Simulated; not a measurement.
The reference is TiPt₃ in the Cu3Au type structure (space group Pm-3m, No. 221; relaxed with 0.1 eV smearing).

```
TiPt3
1.0
    3.94819     0.00000     0.00000
    0.00000     3.94819     0.00000
    0.00000     0.00000     3.94819
Ti Pt
1 3
Direct
  0.00000   0.00000   0.00000
  0.00000   0.50000   0.50000
  0.50000   0.00000   0.50000
  0.50000   0.50000   0.00000
```

Cartesian axes are those of the cell as printed.

Level of theory: PBE, scalar-relativistic without spin-orbit coupling.

The change: a pure shear with ε_xy = ε_yx = 0.0100, atoms relaxed at fixed cell.

Question: Estimate the effect on the energy relative to the base and stress.

Answer: The energy goes up by 2.6 meV/atom; the stress (xx, yy, zz, yz, xz, xy; compression positive) amounts to (0.2, 0.2, 0.0, 0.0, 0.0, -2.7) GPa.

The cells carry an imposed strain or load. No phonon test of stability was made. The final runs are not spin-polarised.
